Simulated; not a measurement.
# A self-consistent single point of MoS2 (P-3m1, 3 atoms in the cell) with the unnamed code

Level of theory: LDA (PW92), PAW files made with PBE (plane waves; the unnamed code).

This input was run:

Unnamed-code input:
```yaml
crystal:
  lattice:
    - [3.227460, 0.000000, 0.000000]
    - [-1.613730, 2.795062, 0.000000]
    - [0.000000, 0.000000, 6.312470]
  atoms:
    - { symbol: Mo, position: [0.000000, 0.000000, 0.500000] }
    - { symbol: S, position: [0.333333, 0.666667, 0.255320] }
    - { symbol: S, position: [0.666667, 0.333333, 0.744680] }
kpoints:
  mp_grid: { grid: [15, 15, 7] }
hamiltonian:
  xc: lda
  pseudopotentials: { paw: { folder: ./paw }, kind: paw }
scf:
  occupations: { method: gaussian, width: 0.1 }
output:
  forces: true
  eigenvalues: true
  stress: true
```

Output (repeated stretches shortened):

```
WARN the atoms were moved onto the symmetric positions of the space group found under crystal.symmetry.tolerance 1.0e-5 (fractional …
WARN basis.ecutwfc = 420 eV, the default
WARN dft: RAYON_NUM_THREADS=1 ignored (pool sized by the plan → 1); use --threads N
Pseudopotentials: kind: paw
Pseudopotential: Mo, paw, valence charge 14
Pseudopotential: S, paw, valence charge 6
Crystal: 3 atoms, lattice volume = 56.944 Å³
Basis set: ecut = 420 eV, 1137 PW (Γ)
Bands: 17, of which v1, the nominal top of the filled ones, is band 13 counted from 1 (12 counted from 0)
Symmetry: 12 space group operations
Space group: P-3m1 (ITA 164), of the structure as read, at distance tolerance 3.8e-5 Å
k-points: 165 of 1575
PAW frozen core: Mo, regenerated for the run's functional, and the local potential with it
PAW frozen core: S, regenerated for the run's functional, and the local potential with it
Initial density: superposition of atomic densities (chi_scale 0.1, normalization cell, long waves kept (reshape's long-wave potential 0.08 eV rms))
Initial wavefunctions: pseudopotential atomic-orbital guess
Eigensolver: davidson
Functional: x = slater, c = lda
SCF iter   1: F=—  HF=-6584.817505 eV  |F-HF|=—  |Δ(HF+E_count)|=         —  Δρ=6.06e-2  dr2=2.66e0  ethr=3.10e-3  ⟨swp⟩=6.3  Hψ=16449  notcnv=0
all-band conjugate gradients solve this SCF's bands
preconditioner: auto → Kerker (q_TF=auto, 2.394 Å⁻¹)
SCF iter   2: F=—  HF=-6584.263328 eV  |F-HF|=—  |Δ(HF+E_count)|=   5.54e-1  Δρ=3.41e-2  dr2=8.68e-1  ethr=3.10e-3  ⟨swp⟩=2.7  Hψ=5855  notcnv=0  defer=4
SCF iter   3: F=—  HF=-6583.997084 eV  |F-HF|=—  |Δ(HF+E_count)|=   2.66e-1  Δρ=6.10e-3  dr2=8.67e-2  ethr=3.10e-3  ⟨swp⟩=2.0  Hψ=4621  notcnv=0  defer=4
SCF iter   4: F=—  HF=-6583.982295 eV  |F-HF|=—  |Δ(HF+E_count)|=   1.48e-2  Δρ=2.85e-3  dr2=1.10e-2  ethr=3.34e-4  ⟨swp⟩=1.5  Hψ=4168  notcnv=0  defer=4
SCF iter   5: F=—  HF=-6583.979351 eV  |F-HF|=—  |Δ(HF+E_count)|=   2.94e-3  Δρ=1.63e-3  dr2=2.63e-3  ethr=4.22e-5  ⟨swp⟩=2.6  Hψ=5769  notcnv=0  defer=4
SCF iter   6: F=—  HF=-6583.978970 eV  |F-HF|=—  |Δ(HF+E_count)|=   3.81e-4  Δρ=2.00e-4  dr2=3.46e-5  ethr=1.01e-5  ⟨swp⟩=2.6  Hψ=4196  notcnv=0  defer=4
SCF iter   7: F=—  HF=-6583.978975 eV  |F-HF|=—  |Δ(HF+E_count)|=   5.32e-6  Δρ=7.11e-5  dr2=3.92e-6  ethr=1.33e-7  ⟨swp⟩=2.5  Hψ=4490  notcnv=0  defer=4
SCF iter   8: F=-6583.978975 eV  HF=-6583.978975 eV  |F-HF|=2.52e-8  |Δ(HF+E_count)|=   2.76e-7  Δρ=1.27e-5  dr2=8.83e-8  ethr=3.85e-10  ⟨swp⟩=6.3  Hψ=16326  notcnv=0
SCF 1 converged in 8 iterations: F = -6583.978975 eV  dr2 = 8.83e-8
SCF converged after 8 iterations
Free energy (F): -6583.978975 eV
Harris-Foulkes:  -6583.978975 eV  (|F-HF|=2.52e-8)
Internal energy: -6583.972381 eV  (E = F + TS)
E sigma→0 (E₀):  -6583.975678 eV
Entropy (-TS):   -0.006594 eV (-2.198 meV/atom)
Fermi energy:    9.885510 eV
--- Per-component energies (eV) ---
  E_band       = -185.083736
  E_kinetic    = 633.093817
  E_local      = -2094.327243  (includes V_loc(G=0)·N_el)
  E_nonlocal   = 224.351473
  E_hartree    = 809.664983
  E_xc         = -350.897596
  E_vxc        = -384.319482  (∫ρ·V_xc dr)
  E_paw        = -4253.357707  (= ΣΔE_a)
  E_vpaw       = -183.210446  (= ΣTr[D̂ρ^β])
  E_aug_tail   = 0.000042  (compensation charges beyond the density's cutoff)
  E_ewald      = -1553.279361
  E_core_change = 0.779211  (= ΣΔE_core)
  E_smearing   = -0.006594  (= −TS)
  E_closure    = 0.000000  (closes the sum)
  Σ components = -6583.978975   (vs F -6583.978975, Δ=0.00e0)
--- Forces (eV/Å), atoms counted from 1 ---
  atom   1  Mo     0.00000000     0.00000000     0.00000000
  atom   2  S     -0.00000000    -0.00000000     0.17765705
  atom   3  S     -0.00000000     0.00000000    -0.17765705
  max |Σ_I F_I| component: 6.94e-18 eV/Å
--- Stress (GPa, compression-positive) ---
       -6.872799       0.000000      -0.000000
       -0.000000      -6.872799      -0.000000
       -0.000000      -0.000000      -3.909226
  P = ⅓ Tr σ = -5.8849 GPa (-58.849 kbar)
  The stress holds the Pulay correction. Without it, at fixed plane waves, as pw.x and ABINIT print it: P = -5.9198 GPa
--- Band table (eV; the first three rows and the last of 165) ---
  k-point 0: bands = ["-51.7746", "-25.8647", "-25.8242", "-25.8242", "-4.9136", "-3.4450", "3.1804", "5.8347", "5.8347", "8.0702", "8.7638", "8.8990", "8.8990", "9.5816", "9.5816", "13.0622", "13.0622"]
  k-point 1: bands = ["-51.7746", "-25.8647", "-25.8242", "-25.8242", "-4.8841", "-3.4972", "3.3024", "5.8365", "5.8365", "7.5774", "8.8978", "8.8978", "9.1422", "9.5685", "9.5685", "13.0922", "13.0922"]
  k-point 2: bands = ["-51.7746", "-25.8647", "-25.8242", "-25.8242", "-4.8097", "-3.6211", "3.6159", "5.8403", "5.8403", "6.8603", "8.8951", "8.8951", "9.5395", "9.5395", "9.5593", "13.1598", "13.1598"]
  k-point 164: bands = ["-51.7388", "-26.0524", "-26.0524", "-25.7905", "-2.8074", "-2.8074", "4.3120", "4.3120", "4.6599", "6.0914", "6.0914", "6.1107", "10.2276", "10.2276", "10.4717", "13.4158", "13.4158"]
```

The run converged in 8 iterations.

The starting cell comes from a database of computed structures (which also holds hypothetical and non-ambient phases and stackings), without a prior relaxation at this level. It is the 1T form of MoS2, with Mo in octahedra of S, which is metallic here; the stable form, 2H, has trigonal prisms and is a semiconductor. Spin polarisation is off. With a pressure of about -6 GPa the cell is away from its equilibrium volume at this level. The unnamed code's pressure includes its estimate of the finite-basis (Pulay) stress.
